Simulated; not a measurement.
Li2Se, response to strain

The parent structure is Li2Se in the anti-fluorite structure (space group Fm-3m, No. 225; a = 6.006 Å). Axes: x, y, z lie along the cube axes.

Strains are applied to the cell and any free atomic positions relax.

All numbers come from PBE (PAW, spin-orbit coupling left out).

Notes on the quantities. energy relative to the base: free energy F; pressure: mean of the normal stresses, compression positive.

```csv
change,band gap,smallest direct gap,energy relative to the base,pressure
base,2.98 eV,3.38 eV,0 meV/atom,0.00 GPa
tensor shear ε_xy = +1.14 %,2.93 eV,[?],+0.8 meV/atom,0.01 GPa
tensor shear ε_xy = +0.29 %,2.97 eV,3.37 eV,+0.1 meV/atom,0.00 GPa
tensor shear ε_xy = +0.57 %,2.96 eV,3.35 eV,+0.2 meV/atom,0.00 GPa
tensor shear ε_xy = +0.86 %,2.94 eV,3.34 eV,+0.5 meV/atom,0.01 GPa
tensor shear ε_xy = +2.00 %,2.89 eV,3.27 eV,+2.5 meV/atom,0.04 GPa
tensor shear ε_xy = +1.71 %,2.91 eV,3.29 eV,[?],0.03 GPa
tensor shear ε_xy = +1.43 %,2.92 eV,3.31 eV,+1.3 meV/atom,0.02 GPa
```

**Question.** Some entries are withheld; estimate them.

**Answer.** 
- tensor shear ε_xy = +1.14 %, smallest direct gap: 3.33 eV
- tensor shear ε_xy = +1.71 %, energy relative to the base: +1.8 meV/atom

Stability against distortions was not tested.
